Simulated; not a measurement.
Start from ZnSe in the zinc blende structure (space group F-43m, No. 216; a = 5.633 Å). Axes: x, y, z lie along the cube axes.

Method: PBEsol (PAW, without spin-orbit coupling).

For the base:

| Property | Result |
|---|---|
| Valence-band top at Γ | 0.00, 0.00, 0.00 eV |
| Band gap | 1.24 eV |

Now apply this change: a pure shear with ε_xy = ε_yx = 0.0029; the atoms relax in the strained cell.

**Question.** What does the calculation give for the stress, valence-band top at Γ and band gap after the change?

**Answer.** The stress (xx, yy, zz, yz, xz, xy; compression positive) is (0.00, 0.00, 0.00, 0.00, 0.00, -0.23) GPa; the valence-band top at Γ (three highest levels, from the VBM) goes from 0.00, 0.00, 0.00 eV to 0.00, -0.02, -0.03 eV; the band gap falls by 0.02 eV to 1.22 eV.

No phonon test of stability was made.
